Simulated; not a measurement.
Formation energies of neutral defects against the elements (graphite for carbon, diatomic gases, S8), in corundum (eV), each at one geometry relaxed with PBE and evaluated with PBE, r2SCAN. Cell and caveats: 120-site cell; 2×2×2 Γ-centred k-points; charged states image-corrected; no spin–orbit coupling; no Hubbard U; energies good to tenths of an eV; flagged in the runs: for some of the defects a host whose relaxation on this sampling wasn't shown to rest, a strain field that reaches the edge of the cell.

```json
[
 {"defect": "Sc on the Al site", "x: PBE (eV)": "-0.46", "y: r2SCAN (eV)": "-0.71"},
 {"defect": "Zr on the Al site", "x: PBE (eV)": "3.07", "y: r2SCAN (eV)": "2.77"},
 {"defect": "Cu on the Al site", "x: PBE (eV)": "7.01", "y: r2SCAN (eV)": "7.04"},
 {"defect": "Sn on the Al site", "x: PBE (eV)": "7.16", "y: r2SCAN (eV)": "7.20"},
 {"defect": "In on the Al site", "x: PBE (eV)": "4.96", "y: r2SCAN (eV)": "?"}
]
```

Q: Fit a straight line to the 4 complete rows and predict the last.

A: Means: x = 4.195, y = 4.075; Sxx = 39.650, Sxy = 41.354. Slope 41.354 / 39.650 = 1.04, intercept 4.075 − 1.04 × 4.195 = -0.29 eV; the rows scatter by 0.11 eV about the line, and R² = 1.00. Prediction: -0.29 + 1.04 × 4.96 = 4.87 eV. The calculation gave 4.62 eV, 0.25 eV below the line, outside twice its scatter.
